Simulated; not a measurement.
Carrier properties of SnS2 (P6_3mc)

Input:

```
SnS2
1.0
    3.62389     0.00000     0.00000
   -1.81195     3.13838     0.00000
    0.00000     0.00000    11.17086
Sn S
2 4
Direct
  0.33333   0.66667   0.62517
  0.66667   0.33333   0.12517
  0.66667   0.33333   0.75699
  0.33333   0.66667   0.25699
  0.00000   0.00000   0.99285
  0.00000   0.00000   0.49285
```

Level of theory: PBEsol+D3BJ, rigid bands (plane waves, PAW, scalar-relativistic). How the cell was made: cell and atoms relaxed with PBEsol+d3bj.

The band gap comes out as 0.75 eV, the electron conductivity mass (300 K, dilute) is 0.33 mₑ and the hole conductivity mass (300 K, dilute) is 4.0 (x), 4.0 (y), 0.30 (z) mₑ. The effective density of states N_c (300 K) comes out as 1.7e19 cm⁻³ and the effective density of states N_v (300 K) is 1.5e20 cm⁻³. The density-of-states mass, electrons comes out as 0.76 mₑ and the density-of-states mass, holes comes out as 3.3 mₑ. The Seebeck coefficient, n-type 1e19 cm⁻³, 300 K is -260 μV/K and the best n-type power factor at 300 K for τ = 10 fs (best axis; densities from 1e16 to 1e21 cm⁻³ tried, whether or not they can be reached) is 8.2 μW/(cm·K²) at 1e20 cm⁻³. The Seebeck coefficient, p-type 1e19 cm⁻³, 300 K is 421 μV/K and the best p-type power factor at 300 K for τ = 10 fs (best axis; densities from 1e16 to 1e21 cm⁻³ tried, whether or not they can be reached) comes out as 34 μW/(cm·K²) at 1e20 cm⁻³.

Rigid bands; masses and Seebeck coefficients take one relaxation time τ for all states and one kind of carrier; polarons and phonon drag are left out. Spin-orbit coupling is left out; where it splits the top of the valence band, N_v and the p-type Seebeck coefficient come out somewhat high without it. Geometry: cell and atoms relaxed with PBEsol+D3(BJ).

SnS2 (P6_3mc) is not the form stable at room temperature and pressure; it is a metastable, high-pressure, high- or low-temperature or hypothetical form. PBEsol with a dispersion correction tends to overbind, so the cell can be several per cent short, in bad cases over ten, which usually narrows a gap: SnS2 (P6_3mc).
